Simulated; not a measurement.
Consider Rb vacancy in RbAlF4 (P4/mbm), charge state -1. Calculation: PBE, PAW (plane waves to 420 eV).

96-site cell at the relaxed PBE lattice, the Γ point alone, smearing 0.01 eV, spin-restricted, no finite-size correction. No zero-point or tunnelling terms. The charge state is imposed; whether it is stable for some Fermi level was not computed. Forms of the defect that were not tried may lie lower.

Barriers: single points on a 2×2×2 k-point mesh shifted by half a step at the bands' geometries.

The step: one Rb atom jumps into the vacancy from a nearby Rb site; the atom moves 3.12 Å along (-0.42, 0.42, 0.00) of the unit cell; the moving atom starts with neighbours 4 F at 2.84, 4 F at 3.17 Å and ends with 4 F at 2.84, 4 F at 3.18 Å.

### Question
What is the computed migration barrier of this step (PBE, PAW)?

### Answer
0.38 eV, the same both ways. At the saddle the moving atom has neighbours 4 F at 2.62, 2 F at 3.02 Å. The saddle point's order was not checked, and it lies on a symmetry element of the cell, where a band can be held.
